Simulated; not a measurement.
A self-consistent single point of LaCu2 (P6mm, 3 atoms in the cell) with the unnamed code.

Level of theory: PBEsol, default PAW files made with PBE (plane waves; the unnamed code).

```yaml
crystal:
  lattice:
    - [4.31319, 0.00000, 0.00000]
    - [-2.15659, 3.73533, 0.00000]
    - [0.00000, 0.00000, 3.86251]
  atoms:
    - { symbol: La, position: [0.00000, 0.00000, 0.01294] }
    - { symbol: Cu, position: [0.33333, 0.66667, 0.50000] }
    - { symbol: Cu, position: [0.66667, 0.33333, 0.50000] }
```

Reference input (self-consistent single point, DFT, PBEsol, plane waves, default PAW files made with PBE): basis.ecutwfc = 420 eV; kpoints.mp_grid.grid = 9 9 9; hamiltonian.xc = pbesol; hamiltonian.pseudopotentials = {kind: paw} (the program's default PAW files); scf.occupations.method = fermi_dirac; scf.occupations.width = 0.1 eV. This run's input differs from it in these lines:

Unnamed-code input:
```diff
@@ -13,3 +13,3 @@
   mp_grid:
-    grid: [9, 9, 9]
+    grid: [7, 7, 7]
 hamiltonian:
@@ -20,4 +20,3 @@
   occupations:
-    method: fermi_dirac
-    width: 0.1 eV
+    method: tetrahedron
 output:
```

Log, with long lists cut:

```
SCF iter   1: F=—  HF=-19339.298863 eV  |F-HF|=—  |Δ(HF+E_count)|=         —  Δρ=1.67e-2  dr2=1.12e-1  ethr=1.77e-3  ⟨swp⟩=5.7  Hψ=3361  notcnv=0
all-band conjugate gradients solve this SCF's bands
preconditioner: auto → Kerker (q_TF=auto, 2.622 Å⁻¹)
SCF iter   2: F=—  HF=-19339.305554 eV  |F-HF|=—  |Δ(HF+E_count)|=   6.69e-3  Δρ=1.64e-2  dr2=1.01e-1  ethr=2.29e-4  ⟨swp⟩=2.2  Hψ=2118  notcnv=0  defer=23
SCF iter   3: F=—  HF=-19339.281604 eV  |F-HF|=—  |Δ(HF+E_count)|=   2.39e-2  Δρ=1.44e-3  dr2=1.17e-3  ethr=2.06e-4  ⟨swp⟩=2.1  Hψ=1465  notcnv=0  defer=23
   [... lines left out ...]
SCF iter   7: F=—  HF=-19339.281040 eV  |F-HF|=—  |Δ(HF+E_count)|=   1.42e-5  Δρ=4.37e-5  dr2=8.19e-7  ethr=2.64e-9  ⟨swp⟩=3.4  Hψ=1995  notcnv=0  defer=23
SCF iter   8: F=-19339.281041 eV  HF=-19339.281041 eV  |F-HF|=2.96e-9  |Δ(HF+E_count)|=   3.46e-7  Δρ=3.24e-6  dr2=7.31e-9  ethr=2.04e-10  ⟨swp⟩=4.9  Hψ=4040  notcnv=0
the band table was not solved further: it holds the bands as the self-consistency loop left them (on a frozen-density pass, as that pass's own solve left …
SCF 1 converged in 8 iterations: F = -19339.281041 eV  dr2 = 7.31e-9
Stability not checked (fill_not_monotonic)
Free energy (F): -19339.281041 eV
Internal energy: -19339.281419 eV  (E = F + TS)
E sigma→0 (E₀):  -19339.281041 eV
Entropy (-TS):   0.000378 eV (0.126 meV/atom)
Fermi energy:    12.736722 eV
--- Forces (eV/Å), atoms counted from 1 ---
  atom   1  La     0.00000000    -0.00000000    -0.16991658
  atom   2  Cu    -0.00000000     0.00000000     0.08494637
  atom   3  Cu     0.00000000    -0.00000000     0.08494637
--- Stress (GPa, compression-positive) ---
       -3.109267      -0.000000       0.000000
       -0.000000      -3.109267       0.000000
       -0.000000      -0.000000      -2.919610
  P = ⅓ Tr σ = -3.0460 GPa (-30.460 kbar)
  The stress holds the Pulay correction. Without it, at fixed plane waves, as pw.x and ABINIT print it: P = -3.0783 GPa
```

The run converged in 8 iterations. Against the reference run the free energy rises by 11.8 meV/atom, mostly because the reference's free energy holds the entropy term of its 0.1 eV smearing (-TS = -21.6 meV/atom) and not because of the coarser mesh; the pressure moves little (-3.06 to -3.05 GPa) and the largest force goes from 0.175 to 0.170 eV/Å. In a metal, forces and stress under the tetrahedron method need not agree exactly with the energy, so a smearing scheme is the safer choice for them.

The starting cell comes from a database of computed structures (which also holds hypothetical and non-ambient phases and stackings), without a prior relaxation at this level. Its lattice was rescaled by up to half a per cent. One atom was moved a little off its site on purpose. Spin polarisation is off. With a pressure of about -3 GPa the cell is away from its equilibrium volume at this level. The unnamed code's pressure includes its estimate of the finite-basis (Pulay) stress.
